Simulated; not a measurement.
## Relaxation of cell and atoms of PtAs2 (Pa-3, 12 atoms in the cell) at several settings

```
CELL_PARAMETERS angstrom
      5.94552     0.00000     0.00000
      0.00000     5.94552     0.00000
      0.00000     0.00000     5.94552
ATOMIC_POSITIONS crystal
  As 0.61700 0.88300 0.11700
  As 0.11700 0.61700 0.88300
  As 0.61700 0.61700 0.61700
  As 0.38300 0.38300 0.38300
  As 0.88300 0.11700 0.61700
  As 0.88300 0.38300 0.11700
  As 0.11700 0.88300 0.38300
  As 0.38300 0.11700 0.88300
  Pt 0.00000 0.50000 0.50000
  Pt 0.50000 0.00000 0.50000
  Pt 0.00000 0.00000 0.00000
  Pt 0.50000 0.50000 0.00000
```

Base: PBEsol, PAW files made with PBE. Its settings: kpoints.mp_grid.grid = 5 5 5; hamiltonian.xc = pbesol; hamiltonian.pseudopotentials = {kind: paw} (the program's default PAW files); scf.occupations.method = gaussian; scf.occupations.width = 0.02 eV. Starting volume 17.51 Å³ per atom.

Each line gives the change from the base single point and the result:

- relax: default → cell and atoms; relax.cell.p_target: default → -2 GPa: pressure -1.99 GPa; final cell a = 6.007 Å, b = 6.007 Å, c = 6.007 Å, α = 90.00°, β = 90.00°, γ = 90.00°; final volume per atom 18.06 Å³; relaxation steps 5; free energy against the base single point -1.2 meV/atom.
- hamiltonian.xc: pbesol → pbe; relax: default → cell and atoms [DFT, PBE, plane waves, PAW files]: pressure 0.03 GPa; final cell a = b = c = 6.0575 Å, α = β = γ = 90.00°; final volume per atom 18.52 Å³; relaxation steps 5.

The starting cell has typed, rounded lattice constants, without a prior relaxation at this level. Its lattice was rescaled by a random factor within 2.5 % of one. The program's pressure includes its estimate of the finite-basis (Pulay) stress.

Left out of this page: 1 run of the series outside the window shown, repeating another row's setting, or not comparable.

Keys are those of the program.
